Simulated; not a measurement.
**SrCl2: transverse stress against strain**

SrCl2 (fluorite, Fm-3m, 29.089 Å³/atom at rest, cube axes along x, y and z) under a strain ε along a cube axis (axis z), the other axes held. PBE in a plane-wave DFT program (PAW, default set), 420 eV, 8×8×8 Γ-centred mesh, Fermi-Dirac smearing 0.05 eV; ions are relaxed within the symmetry of each cell. Stress is positive for a compressed cell.

Here s stands for strain and y for stress xx.

| strain (%) | stress xx (GPa) |
|---|---|
| -3.00 | ? |
| -1.50 | 0.27 |
| -1.00 | 0.18 |
| -0.50 | 0.09 |
| 0.00 | 0.00 |
| 0.50 | -0.08 |
| 1.00 | -0.16 |
| 1.50 | -0.24 |

### Question
Fit y against s with a straight line, and predict the withheld value at s = -3.00.

### Answer
Means: s 0, y 0.009. About the means, the sum of products is -1.1900 and the sum of squares of s is 7.0000; the slope is their ratio. Least squares gives y = 0.009 - 0.1700·s. Residuals (row less fit): 0.006, 0.001, -0.004, -0.009, -0.004, 0.001, 0.006; standard error 0.006 (degrees of freedom: 5). The slope gives the elastic constant C12 = 17.0 ± 0.2 GPa. At the withheld row, y = 0.009 - 0.1700 × (-3.0) = 0.519 GPa. The calculation gives 0.57 GPa, 0.051 GPa above the prediction (6.3 % of the range of y in the table). The row lies outside the fitted rows, so this is an extrapolation. From the scatter of the fitted rows alone, a prediction at this place has a standard error of 0.010 GPa, so the miss is 5.1 times that.

One order more, fitted to all 13 runs of the series, follows each within 0.01, so the miss is the next term of a smooth law. Rows are the converged runs of the series near zero and its far end; series whose fitted rows scatter by over a few per cent of the range, as at a crossing or softening among them, aren't shown in this form. Most that stay on the fit to the last digits aren't either.
